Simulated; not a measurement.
A computed series for BiOF: pressure series

Start from BiOF (space group P4/nmm, No. 129; a = 3.801 Å, c = 6.241 Å).

Cell and atoms are relaxed at each pressure.

Level of theory: PBE, no SOC.

```
variant                           gap character  band gap  lattice parameter a
---------------  ------------------------------  --------  -------------------
base                                direct at Z   3.15 eV             380.1 pm
pressure −2 GPa                     direct at Z   3.09 eV             382.5 pm
pressure −1 GPa                     direct at Z   3.12 eV             381.3 pm
pressure 3 GPa                      direct at Z   3.26 eV             376.5 pm
pressure 7 GPa                      direct at Z   3.38 eV             372.3 pm
pressure 15 GPa                               –   3.59 eV             365.3 pm
pressure 30 GPa  indirect, Z–R (55 % along) → Z   3.87 eV             355.6 pm
pressure 50 GPa  indirect, Z–R (64 % along) → R   3.94 eV             346.5 pm
```

Spin-orbit coupling, missing from the scalar runs, can matter with Bi. Load acts through the strain it causes; cell and atoms are relaxed under it. Whether these cells are dynamically stable was not tested. Competing high-pressure phases were not computed.
